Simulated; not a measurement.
```yaml
crystal:
  lattice:
    - [3.38942, 0.00000, 0.00000]
    - [-1.69471, 2.93532, 0.00000]
    - [0.00000, 0.00000, 50.25709]
  atoms:
    - { symbol: B, position: [0.00000, 0.00000, 0.00018] }
    - { symbol: As, position: [0.00000, 0.00000, 0.04194] }
    - { symbol: B, position: [0.66667, 0.33333, 0.05588] }
    - { symbol: As, position: [0.66667, 0.33333, 0.09724] }
    - { symbol: B, position: [0.33333, 0.66667, 0.11109] }
    - { symbol: As, position: [0.33333, 0.66667, 0.15248] }
    - { symbol: B, position: [0.00000, 0.00000, 0.16636] }
    - { symbol: As, position: [0.00000, 0.00000, 0.20814] }
    - { symbol: B, position: [0.33333, 0.66667, 0.22213] }
    - { symbol: As, position: [0.33333, 0.66667, 0.26384] }
    - { symbol: B, position: [0.00000, 0.00000, 0.27783] }
    - { symbol: As, position: [0.00000, 0.00000, 0.31955] }
    - { symbol: B, position: [0.33333, 0.66667, 0.33352] }
    - { symbol: As, position: [0.33333, 0.66667, 0.37527] }
    - { symbol: B, position: [0.00000, 0.00000, 0.38921] }
    - { symbol: As, position: [0.00000, 0.00000, 0.43058] }
    - { symbol: B, position: [0.66667, 0.33333, 0.44442] }
    - { symbol: As, position: [0.66667, 0.33333, 0.48581] }
    - { symbol: B, position: [0.33333, 0.66667, 0.49969] }
    - { symbol: As, position: [0.33333, 0.66667, 0.54148] }
    - { symbol: B, position: [0.66667, 0.33333, 0.55546] }
    - { symbol: As, position: [0.66667, 0.33333, 0.59717] }
    - { symbol: B, position: [0.33333, 0.66667, 0.61116] }
    - { symbol: As, position: [0.33333, 0.66667, 0.65288] }
    - { symbol: B, position: [0.66667, 0.33333, 0.66685] }
    - { symbol: As, position: [0.66667, 0.33333, 0.70860] }
    - { symbol: B, position: [0.33333, 0.66667, 0.72255] }
    - { symbol: As, position: [0.33333, 0.66667, 0.76391] }
    - { symbol: B, position: [0.00000, 0.00000, 0.77776] }
    - { symbol: As, position: [0.00000, 0.00000, 0.81915] }
    - { symbol: B, position: [0.66667, 0.33333, 0.83303] }
    - { symbol: As, position: [0.66667, 0.33333, 0.87481] }
    - { symbol: B, position: [0.00000, 0.00000, 0.88879] }
    - { symbol: As, position: [0.00000, 0.00000, 0.93051] }
    - { symbol: B, position: [0.66667, 0.33333, 0.94450] }
    - { symbol: As, position: [0.66667, 0.33333, 0.98621] }
```

Level of theory: PBE (plane waves to 420 eV, PAW). Spin–orbit coupling is left out; PBE gaps are too small against experiment. Its k-point mesh 9×9×1, Fermi–Dirac width 0.01 eV.

Problem. Which polytype is this, and how does it compare with the cubic form?

Solution. BAs 18R (hcchhh), stacking ACBABABACBCBCBACAC, hexagonality 67 %, space group R3m (a stacking that need not occur in nature); +5.4 meV/atom against 3C, layer spacing over a = 0.8238 (ideal 0.8165).
